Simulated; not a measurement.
# TaS2: thickness series

Base system: TaS$_{2}$ in the CdI2 type structure (space group P-3m1, No. 164; a = 3.366 Å, c = 5.954 Å; layered, stacked along the Cartesian z axis).

Free-standing slabs (3 atom(s) a layer) normal to the stacking axis with 15 Å of vacuum; in-plane cell relaxed.

Method: r2SCAN+rVV10, PAW, cutoff 500 eV, no SOC.

Candidates:
(a) 1 layer
(b) 4 layers
(c) 2 layers
(d) 3 layers

### Question
Order them by thickness between the outermost nuclei, highest first.

### Answer
(b) 4 layers (20.92 Å), (d) 3 layers (14.97 Å), (c) 2 layers (9.01 Å), (a) 1 layer (3.04 Å)

Whether these cells are dynamically stable was not tested. The final runs are not spin-polarised. An odd electron count without spin: TaS2.
